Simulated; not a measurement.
**Uncharged defects in Al (fcc): r2SCAN from PBE**

Each row is the formation energy of a neutral defect against the perfect crystal and the reservoirs named with it. Values in eV. V_X is an empty X site, X_Y an X atom on a Y site, X_i an atom off the sites. Rows that turn metallic or change their spin order or moment between the two levels are left out.

All numbers come from an electronic-structure code, plane waves with PAW, the program's default PAW set, cutoff 420 eV, 500 eV for r2SCAN. The structures are at rest with PBE, within the held lattices; other levels are single points on them. Neutral cells; Fermi-Dirac smearing of at most 0.10 eV in the solids, energies taken to zero width. The lattices are those relaxed with PBE, so at other levels the solids can be strained, which adds to the spread. A dispersion term (D3(BJ), or D4 for r2SCAN) was computed beside these levels and is taken off wherever the name lacks it. Nuclei at rest; no vibrational terms. Spin-orbit coupling is left out. Values are for these cell sizes. Mesh and cell size may move defect energies by 0.1 eV or more.
- A cell is symmetric and got no random move, so less symmetric positions weren't tried (all rows).
- A relaxation starts from a structure prepared with the learned potential CHGNet (all rows).
- A relaxation runs on a coarser mesh than the energies (all rows).

```csv
system,spin state with PBE,PBE,r2SCAN
1. Ru_Al (64 sites; Ru (hcp)),solids without spin,-1.39,-1.42
2. W_Al (64 sites; W (bcc)),solids without spin,-0.23,-0.20
3. Rh_Al (64 sites; Rh (fcc)),solids without spin,-1.85,-1.86
4. Pt_Al (64 sites; Pt (fcc)),solids without spin,-1.81,-1.83
5. Cu_Al (64 sites; Cu (fcc)),solids without spin,-0.12,0.01
6. Ir_Al (64 sites; Ir (fcc)),solids without spin,-1.68,-1.74
7. Sn_Al (64 sites; Sn (white tin)),solids without spin,0.88,0.86
8. Au_Al (64 sites; Au (fcc)),solids without spin,-0.53,___
```

Question: Fit a straight line of the r2SCAN value against the PBE value to the complete rows and predict the withheld entry.

Answer: With x = the PBE value and y = the r2SCAN value, the seven complete rows give Σx = -6.20, Σy = -6.18, Σx² = 12.2948, Σxy = 12.4519. The slope is b = (nΣxy − ΣxΣy)/(nΣx² − (Σx)²) = 1.026 and the intercept a = (Σy − bΣx)/n = 0.026 eV. The fitted rows themselves scatter about the line by 0.05 eV (root mean square; median size 0.02), most for row 5 (0.11). For row 8, x = -0.53 gives y = 0.026 + (1.026) × (-0.53) = -0.52 eV. The run itself gives -0.43 eV, so the line misses by 0.09 eV.
